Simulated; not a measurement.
```
LiH
1.0
    0.00000     1.98997     1.98997
    1.98997     0.00000     1.98997
    1.98997     1.98997     0.00000
Li H
1 1
Cartesian
  0.00000   0.00000   0.00000
  1.98997   1.98997   1.98997
```

Problem. What linear thermal expansion coefficient does the quasi-harmonic free energy on PBEsol give at 450 K, and what isobaric heat capacity per mole of formula units and Grüneisen parameter?

Solution. α = 52.5 × 10⁻⁶ K⁻¹; C_P = 41.0 J/(mol K); γ = 1.20. The crystal is held in this phase throughout; melting and phase transitions are not modelled.

The PAW data sets were generated under PBE and serve the other functionals too.
